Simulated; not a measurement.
MoPt2 (Immm, No. 71) was calculated with PBE-D3(BJ) (PAW).

Settings: plane-wave cutoff 520 eV, no spin polarisation, scalar-relativistic PAW data made under PBE.

Computed at the level's own relaxed cell.

### Question
What does this level give for the volume per atom?

### Answer

volume per atom: 14.94 Å³/atom

Note: the relaxation could not lower the start's symmetry, so the cell can be a saddle point above a distorted one; the bulk modulus comes from volumes at which shape and atoms were relaxed.

Spin–orbit coupling is not included.

Static lattice: no zero-point or thermal effects.
